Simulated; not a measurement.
Method: PBE (plane waves to 420 eV, PAW).

Planar average of the electrostatic potential across the slab (with smoothed PAW cores, so the depth and shape of the wells at the atoms aren't physical), in eV from the Fermi level, for a constructed model of the (0001) surface of hcp Ru, a layer of Sn in place of the second plane (bottom of the slab: a bare face, its two planes held):

| z (Å) | V (eV) |
|---|---|
| 3.94 | 4.98 |
| 4.22 | 4.97 |
| 4.50 | 4.97 |
| 4.78 | 4.97 |
| 5.06 | 4.95 |
| 5.34 | 4.93 |
| 5.62 | 4.88 |
| 5.91 | 4.78 |
| 6.19 | 4.57 |
| 6.47 | 4.16 |
| 6.75 | 3.30 |
| 7.03 | 1.55 |
| 7.31 | -2.38 |
| 7.59 | -11.64 |
| 7.88 | -22.59 |
| 8.16 | -27.91 |
| 8.44 | -23.85 |
| 8.72 | -13.37 |
| 9.00 | -4.00 |
| 9.28 | -1.67 |
| 9.56 | -5.92 |
| 9.84 | -16.44 |
| 10.12 | -25.97 |
| 10.41 | -27.87 |
| 10.69 | -20.87 |
| 10.97 | -9.79 |
| 11.25 | -2.75 |
| 11.53 | -2.86 |
| 11.81 | -10.12 |
| 12.09 | -21.18 |
| 12.38 | -27.97 |
| 12.66 | -25.72 |
| 12.94 | -16.03 |
| 13.22 | -5.76 |
| 13.50 | -1.98 |
| 13.78 | -4.98 |
| 14.06 | -14.85 |
| 14.34 | -25.00 |
| 14.62 | -28.13 |
| 14.91 | -22.07 |
| 15.19 | -11.24 |
| 15.47 | -3.42 |
| 15.75 | -2.09 |
| 16.03 | -5.46 |
| 16.31 | -9.44 |
| 16.59 | -8.56 |
| 16.88 | -6.29 |
| 17.16 | -7.53 |
| 17.44 | -9.58 |
| 17.72 | -7.09 |
| 18.00 | -2.90 |
| 18.28 | -3.54 |
| 18.56 | -11.28 |
| 18.84 | -22.01 |
| 19.12 | -27.80 |
| 19.41 | -24.27 |
| 19.69 | -13.81 |
| 19.97 | -3.50 |
| 20.25 | 1.37 |
| 20.53 | 3.38 |
| 20.81 | 4.33 |
| 21.09 | 4.79 |
| 21.38 | 5.00 |
| 21.66 | 5.11 |
| 21.94 | 5.16 |
| 22.22 | 5.18 |
| 22.50 | 5.19 |
| 22.78 | 5.20 |
| 23.06 | 5.20 |
| 23.34 | 5.20 |
| 23.62 | 5.20 |

Slab: 6 atoms, 10.6 Å thick at the start with caps and adatoms (thin: gaps and levels are the slab's own); k 16x16x1, smearing 0.1 eV, dipole-corrected; 2 atoms held, the rest relaxed; start symmetry kept, larger cells not searched; no spin, no spin-orbit, no U. In PBE it is, or lies within 0.01 eV a 1x1 cell of, the lowest of the 2 structures of its composition computed so far; larger cells were not tried.

The vacuum level lies 5.21 eV above the Fermi level over the top face and 4.98 eV above it under the bottom face.
